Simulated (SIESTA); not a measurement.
## Short convergence ladders for the (001) slab of NiO (cut from a parent of space group no. 225; 8 atoms in the cell)

```yaml
crystal:
  lattice:
    - [2.94093, 0.00000, 0.00000]
    - [-2.94093, 2.94093, 0.00000]
    - [0.00000, 0.00000, 20.23861]
  atoms:
    - { symbol: Ni, position: [0.00000, 0.00000, 0.44862], spin: 2.0 }
    - { symbol: Ni, position: [0.00000, 0.50000, 0.34587], spin: 2.0 }
    - { symbol: Ni, position: [0.00000, 0.00000, 0.65413], spin: 2.0 }
    - { symbol: Ni, position: [0.00000, 0.50000, 0.55138], spin: 2.0 }
    - { symbol: O, position: [0.00000, 0.50000, 0.44862] }
    - { symbol: O, position: [0.00000, 0.00000, 0.34587] }
    - { symbol: O, position: [0.00000, 0.50000, 0.65413] }
    - { symbol: O, position: [0.00000, 0.00000, 0.55138] }
```
(The spins are starting values, not results.)

Base method: GGA PBEsol, numerical atomic orbitals DZP, PseudoDojo PBEsol standard norm-conserving potentials (rewritten from UPF to PSML) run with SIESTA.

Base settings: XC.functional = GGA; XC.authors = PBEsol; potentials = PseudoDojo PBEsol standard; PAO.BasisSize = DZP; PAO.EnergyShift = 0.01 Ry; MeshCutoff = 350 Ry; kgrid.MonkhorstPack = 5 5 1; OccupationFunction = FD; ElectronicTemperature = 0.01 eV; Spin = polarized.

Core times come from one kind of shared machine, to one figure; runs under 30 s give none.

**The vacuum**

The mesh stays at the base's, so the ladder's end is converged at best in this setting alone.

Only quantities that move along the ladder and can be compared are tabulated; forces are left out, as grid noise moves with the cell.

The magnetic state is not the same in all runs (site moments differ, or a search went on to a lower state), so steps between rows are not convergence errors alone.

| vacuum between outermost atoms (Å) | free energy less the last step's (meV/atom) | net moment (μB/atom) | core time / last (rough) |
|---|---|---|---|
| 3.0 | -92.47 | 0.520 | 0.7 |
| 5.0 | -1.68 | 0.829 | 0.5 |
| 14.0 | -0.03 | 0.829 | 0.9 |
| 30.0 | 0.00 | 0.829 | 1 |

Smallest vacuum between outermost atoms (Å) that holds the net moment within 0.01 μB/atom of the last step, with all finer ones: 5.0; the step before is off by 0.31 μB/atom.

Smallest vacuum between outermost atoms (Å) that holds the free energy within 1 meV/atom of the last step, with all finer ones: 14.0; the step before is off by 1.7 meV/atom.

**The k-point mesh**

Only quantities that move along the ladder and can be compared are tabulated.

The magnetic state is not the same in all runs (site moments differ, or a search went on to a lower state), so steps between rows are not convergence errors alone.

| kgrid.MonkhorstPack | free energy less the last step's (meV/atom) | largest difference of a force vector from the last step's (eV/Å) | net moment (μB/atom) | core time / last (rough) |
|---|---|---|---|---|
| 3 3 1 | 10.42 | 0.212 | 0.694 | 0.2 |
| 5 5 1 | -7.17 | 0.150 | 0.829 | 0.3 |
| 6 6 1 | -0.12 | 0.119 | 0.861 | 0.6 |
| 29 29 1 | 0.00 | 0.000 | 0.803 | 1 |

Coarsest kgrid.MonkhorstPack that holds the net moment within 0.05 μB/atom: not settled: the last two steps still differ by 0.058 μB/atom, over half the tolerance, so the ladder does not show it.

**The cutoff of the real-space grid**

The mesh stays at the base's, so the ladder's end is converged at best in this setting alone.

Only quantities that move along the ladder and can be compared are tabulated.

| MeshCutoff | free energy less the last step's (meV/atom) | largest difference of a force vector from the last step's (eV/Å) | core time / last (rough) |
|---|---|---|---|
| 175 Ry (205 Ry used) | -6.88 | 0.011 | 0.2 |
| 245 Ry (299 Ry used) | -2.73 | 0.015 | 0.3 |
| 350 Ry (409 Ry used) | -0.60 | 0.016 | 0.7 |
| 700 Ry (748 Ry used) | 0.00 | 0.000 | 1 |

Coarsest MeshCutoff that holds the forces within 0.01 eV/Å: not settled: the last two steps still differ by 0.016 eV/Å, over half the tolerance, so the ladder does not show it.

Coarsest MeshCutoff that holds the free energy within 2 meV/atom of the last step, with all finer ones: 350 Ry (409 Ry used); the step before is off by 2.7 meV/atom.

On the base run: the starting cell has typed, rounded lattice constants, without a prior relaxation at this level. The slab is cut from that crystal, and its faces are unrelaxed. Its lattice was rescaled by up to half a per cent. All Ni moments start parallel and the runs keep a large net moment, so these ladders are for a ferromagnetic state, not for the antiferromagnetic order that is NiO's ground state; other orders were not searched systematically. Values carry the incompleteness of an atom-centred basis. Without a gap this mesh is coarse (it stands for a supercell whose shortest in-plane vector is 15 Å).
